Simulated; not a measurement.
System: interstitial H in spinel MgAl2O4 with all lengths changed by -1 % (charge state +1). Computed with PBE, PAW (plane waves to 420 eV).

Cell of 56 host sites held at the strained lattice (strain from the relaxed PBE one, atoms relaxed); a 2×2×2 k-point mesh shifted by half a step; Fermi-Dirac width 0.01 eV, spin-restricted; finite-size errors left in. Static, classical nuclei. The charge state is imposed; whether it is stable for some Fermi level was not computed. Sites that were not tried may lie lower.

Relaxed starting cell (atoms counted from 1):

```yaml
crystal:
  lattice:
    - [8.08720, 0.00000, 0.00000]
    - [0.00000, 8.08720, 0.00000]
    - [0.00000, 0.00000, 8.08720]
  atoms:
    - { symbol: Mg, position: [0.00220, 0.99663, 0.49549] }
    - { symbol: Mg, position: [0.24884, 0.75070, 0.24940] }
    - { symbol: Al, position: [0.37526, 0.12373, 0.37770] }
    - { symbol: Al, position: [0.62356, 0.87259, 0.37634] }
    - { symbol: Al, position: [0.87321, 0.86628, 0.12579] }
    - { symbol: Al, position: [0.13957, 0.12581, 0.12458] }
    - { symbol: O, position: [0.10621, 0.89524, 0.11510] }
    - { symbol: O, position: [0.36745, 0.13726, 0.13876] }
    - { symbol: O, position: [0.60971, 0.10912, 0.39087] }
    - { symbol: O, position: [0.13859, 0.35828, 0.13808] }
    - { symbol: O, position: [0.38696, 0.88744, 0.38932] }
    - { symbol: O, position: [0.36338, 0.36030, 0.36243] }
    - { symbol: O, position: [0.85937, 0.11311, 0.11584] }
    - { symbol: O, position: [0.13734, 0.13797, 0.35825] }
    - { symbol: Mg, position: [0.99995, 0.49632, 0.00024] }
    - { symbol: Mg, position: [0.25101, 0.25111, 0.75092] }
    - { symbol: Al, position: [0.37457, 0.62325, 0.87611] }
    - { symbol: Al, position: [0.62636, 0.37533, 0.87509] }
    - { symbol: Al, position: [0.87628, 0.37789, 0.62490] }
    - { symbol: Al, position: [0.12503, 0.62499, 0.62633] }
    - { symbol: O, position: [0.11287, 0.38797, 0.61267] }
    - { symbol: O, position: [0.36059, 0.63809, 0.64072] }
    - { symbol: O, position: [0.61242, 0.61061, 0.88906] }
    - { symbol: O, position: [0.13686, 0.86239, 0.64029] }
    - { symbol: O, position: [0.39015, 0.38638, 0.88968] }
    - { symbol: O, position: [0.35854, 0.86025, 0.86349] }
    - { symbol: O, position: [0.88869, 0.61272, 0.61362] }
    - { symbol: O, position: [0.13699, 0.63759, 0.86453] }
    - { symbol: Mg, position: [0.49707, 0.99435, 0.99834] }
    - { symbol: Mg, position: [0.75008, 0.74992, 0.75153] }
    - { symbol: Al, position: [0.88458, 0.12366, 0.85483] }
    - { symbol: Al, position: [0.12441, 0.87211, 0.87578] }
    - { symbol: Al, position: [0.37372, 0.87376, 0.62614] }
    - { symbol: Al, position: [0.62346, 0.12275, 0.62514] }
    - { symbol: O, position: [0.61090, 0.88734, 0.61389] }
    - { symbol: O, position: [0.86260, 0.13740, 0.63044] }
    - { symbol: O, position: [0.11092, 0.11349, 0.89266] }
    - { symbol: O, position: [0.63861, 0.35884, 0.63861] }
    - { symbol: O, position: [0.88866, 0.89131, 0.88943] }
    - { symbol: O, position: [0.86406, 0.35768, 0.85985] }
    - { symbol: O, position: [0.38753, 0.11055, 0.61469] }
    - { symbol: O, position: [0.64436, 0.13518, 0.86749] }
    - { symbol: Mg, position: [0.49821, 0.50094, 0.50333] }
    - { symbol: Mg, position: [0.73976, 0.26473, 0.27197] }
    - { symbol: Al, position: [0.87616, 0.62606, 0.37699] }
    - { symbol: Al, position: [0.12716, 0.37602, 0.37611] }
    - { symbol: Al, position: [0.37706, 0.37558, 0.12593] }
    - { symbol: Al, position: [0.62423, 0.62365, 0.12581] }
    - { symbol: O, position: [0.61349, 0.38709, 0.11226] }
    - { symbol: O, position: [0.86243, 0.63543, 0.13826] }
    - { symbol: O, position: [0.11285, 0.61267, 0.38900] }
    - { symbol: O, position: [0.63741, 0.85945, 0.13797] }
    - { symbol: O, position: [0.89225, 0.39165, 0.39125] }
    - { symbol: O, position: [0.86038, 0.86064, 0.36063] }
    - { symbol: O, position: [0.38767, 0.61091, 0.11264] }
    - { symbol: O, position: [0.63862, 0.63566, 0.36264] }
    - { symbol: H, position: [0.75038, 0.12096, 0.05813] }
```
Cell charge +1.

End state 1 differs by these moves (Å; atoms that move under 0.08 Å are left out):

```tsv
atom	element	Δx	Δy	Δz
6	Al	-0.11	0.00	0.03
13	O	0.20	0.00	-0.07
29	Mg	-0.14	-0.09	0.11
31	Al	0.10	0.01	0.10
34	Al	0.03	0.00	-0.11
36	O	-0.03	-0.02	0.08
37	O	0.08	-0.02	-0.03
42	O	-0.07	0.00	0.20
44	Mg	0.11	-0.09	-0.14
57	H	-0.46	0.05	-0.46
```

Question: What is the computed forward and backward barriers to end state 1 (PBE, PAW)?

Answer: forward 0.24 eV, backward 0.24 eV; at the saddle point atom 57 has neighbours Al at 1.83; 2 O at 1.25 Å. The saddle point's order was not checked, and it lies on a symmetry element of the cell, where a band can be held.

End state 2 differs by these moves (Å; atoms that move under 0.08 Å are left out):

```
atom  element     Δx     Δy    Δz
----  -------  -----  -----  ----
13          O   0.22   0.22  0.00
31         Al  -0.07  -0.07  0.00
57          H   1.04   1.04  0.00
```

Question: What is the computed forward and backward barriers to end state 2 (PBE, PAW)?

Answer: forward 0.11 eV, backward 0.11 eV; at the saddle point atom 57 has neighbours Al at 1.97; Mg at 1.97; O at 0.99, 2 O at 2.13, O at 2.18 Å. The saddle point's order was not checked, and it lies on a symmetry element of the cell, where a band can be held.
